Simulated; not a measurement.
Consider a (001) superlattice of 8 double layers of CdSe and 4 of CdTe (both in the zinc blende type), in-plane lattice that of CdSe; the cell holds Cd12Se8Te4 (CdSe held in this type, which need not be the stable form). Offsets are the edge of CdTe less that of CdSe.

Values marked by level come from PBE (plane waves to 420 eV, PAW); HSE06 (plane waves to 420 eV, PAW). Geometries and values that name no level are of the first. Spin–orbit coupling is left out; with elements this heavy it can move edges by tenths of an eV. Its k-point mesh 6×6×1, Fermi–Dirac width 0.01 eV. HSE06 ran on meshes of its own (5×5×3); its edges and gaps are taken over the mesh and over extra points off it, mostly where PBE has its edges.

Task: Predict its period, gap and band alignment.

Result: The period is 39.09 Å and the in-plane lattice vector is 4.382 Å. The strain of bulk CdTe held on this lattice, in plane and along the normal is -6.36 %, then +7.93 %. The PBE gap of the superlattice over the mesh and listed points off it is 0.12 eV. The valence offset, CdTe less CdSe (PBE) comes out as +0.67 eV and the conduction offset, CdTe less CdSe (PBE) comes out as +0.65 eV. The alignment (PBE) is type III (broken gap). The valence offset, CdTe less CdSe (HSE06 edges on the PBE line-up) is +0.77 eV and the conduction offset, CdTe less CdSe (HSE06 edges on the PBE line-up) is +0.67 eV. The alignment (HSE06 edges on the PBE line-up) is type II (staggered).
